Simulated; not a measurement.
# A computed series for Ti: alloy series

Take Ti in the hcp (Mg type) structure (space group P6_3/mmc, No. 194; a = 2.939 Å, c = 4.650 Å) as the base.

The other end (x = 1) is Hf in the hcp (Mg type) structure (space group P6_3/mmc, No. 194): 22.53 Å³/atom, gap zero.

Hf replaces a fraction x of Ti; each row is one arrangement (x, atoms in the cell, starting space group or random), fully relaxed.

Level of theory: PBE, PAW, cutoff 420 eV, no spin-orbit coupling, earlier PAW set.

Notes on the quantities. deviation of the volume from the linear: Vegard-type) interpolation; mixing energy: to 0.01 eV only: unlike meshes or grids.

| change | deviation of the volume from the linear | mixing energy | shortest interatomic distance | density |
|---|---|---|---|---|
| base | – | – | 287.8 pm | 4.57 g/cm³ |
| x(Hf) = 0.167, 6 atoms, P-62m | +0.1 % | +0.02 eV/atom | 289.6 pm | 6.33 g/cm³ |
| x(Hf) = 0.25, 8 atoms, Pmm2 | +0.4 % | +0.04 eV/atom | 288.4 pm | 7.13 g/cm³ |
| x(Hf) = 0.5, 8 atoms, P2_1/m | +0.2 % | +0.03 eV/atom | 293.6 pm | 9.40 g/cm³ |

Each cell is one ordered arrangement of few atoms, which overstates ordering effects compared with a random alloy. With Hf present, leaving out spin-orbit coupling can change the band edges. Whether these cells are dynamically stable was not tested. All final runs are without spin polarisation.
